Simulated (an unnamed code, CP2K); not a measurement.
An unnamed-code input for a self-consistent single point of NbZn₃ (Pm-3m, 4 atoms in the cell) (DFT, PBEsol, plane waves, PAW files made with PBE):

Unnamed-code input:
```yaml
# NbZn3
crystal:
  lattice:
    - [3.909980, 0.000000, 0.000000]
    - [0.000000, 3.909980, 0.000000]
    - [0.000000, 0.000000, 3.909980]
  atoms:
    - { symbol: Nb, position: [0.000000, 0.000000, 0.000000] }
    - { symbol: Zn, position: [0.500000, 0.000000, 0.500000] }
    - { symbol: Zn, position: [0.000000, 0.500000, 0.500000] }
    - { symbol: Zn, position: [0.500000, 0.500000, 0.000000] }
kpoints:
  mp_grid: { grid: [7, 7, 7] }
hamiltonian:
  xc: pbesol
  pseudopotentials: { paw: { folder: ./paw }, kind: paw }
scf:
  occupations: { method: fermi_dirac, width: 0.1 eV }
output:
  forces: true
  eigenvalues: true
  stress: true
```

Task: Translate this input to CP2K.

Result: This is the input that was run; spellings and numerical settings could be chosen otherwise.

```
&GLOBAL
  PROJECT calc
  RUN_TYPE ENERGY_FORCE
  PRINT_LEVEL LOW
&END GLOBAL
&FORCE_EVAL
  METHOD Quickstep
  STRESS_TENSOR ANALYTICAL
  &DFT
    BASIS_SET_FILE_NAME BASIS_MOLOPT
    POTENTIAL_FILE_NAME GTH_POTENTIALS
    &QS
      METHOD GPW
      EPS_DEFAULT 1E-10
    &END QS
    &MGRID
      CUTOFF 600
      REL_CUTOFF 50
      NGRIDS 5
    &END MGRID
    &SCF
      SCF_GUESS ATOMIC
      EPS_SCF 1E-6
      MAX_SCF 100
      ADDED_MOS 9
      &DIAGONALIZATION
        ALGORITHM STANDARD
      &END DIAGONALIZATION
      &MIXING
        METHOD BROYDEN_MIXING
        ALPHA 0.2
        NBUFFER 12
        BETA 1.5
      &END MIXING
      &SMEAR ON
        METHOD FERMI_DIRAC
        ELECTRONIC_TEMPERATURE [K] 1160.45
      &END SMEAR
    &END SCF
    &KPOINTS
      SCHEME MONKHORST-PACK 7 7 7
    &END KPOINTS
    &XC
      &XC_FUNCTIONAL
        &PBE
          PARAMETRIZATION PBESOL
        &END PBE
      &END XC_FUNCTIONAL
    &END XC
    &PRINT
      &MO
        EIGENVALUES T
        OCCUPATION_NUMBERS T
        NDIGITS 8
        FILENAME mo
        &EACH
          QS_SCF 0
        &END EACH
        ADD_LAST NUMERIC
      &END MO
      &MULLIKEN OFF
      &END MULLIKEN
    &END PRINT
  &END DFT
  &SUBSYS
    &CELL
      A 3.90998000 0.00000000 0.00000000
      B 0.00000000 3.90998000 0.00000000
      C 0.00000000 0.00000000 3.90998000
      PERIODIC XYZ
    &END CELL
    &COORD
      SCALED
      Nb       0.00000000     0.00000000     0.00000000
      Zn       0.50000000     0.00000000     0.50000000
      Zn       0.00000000     0.50000000     0.50000000
      Zn       0.50000000     0.50000000     0.00000000
    &END COORD
    &KIND Nb
      BASIS_SET DZVP-MOLOPT-SR-GTH
      POTENTIAL GTH-PBE-q13
    &END KIND
    &KIND Zn
      BASIS_SET DZVP-MOLOPT-SR-GTH
      POTENTIAL GTH-PBE-q12
    &END KIND
  &END SUBSYS
  &PRINT
    &FORCES ON
    &END FORCES
    &STRESS_TENSOR ON
    &END STRESS_TENSOR
  &END PRINT
&END FORCE_EVAL
```

Basis settings and potentials, where a program has them, do not carry over. This input uses DFT PBEsol, GPW, DZVP-MOLOPT-SR-GTH basis, GTH-PBE potentials (GTH_POTENTIALS). Both were run: pressure -3.29 GPa in the unnamed code and -2.64 in CP2K. The unnamed code's pressure is the one without its finite-basis correction.

On the unnamed code: the starting cell comes from a database of computed structures (which also holds hypothetical and non-ambient phases and stackings), without a prior relaxation at this level. Spin polarisation is off. With a pressure of about -3 GPa the cell is away from its equilibrium volume at this level.

On CP2K: the starting cell comes from a database of computed structures (which also holds hypothetical and non-ambient phases and stackings), without a prior relaxation at this level. Spin polarisation is off. Values carry the incompleteness of an atom-centred basis. The potentials were made for another functional than the one used.
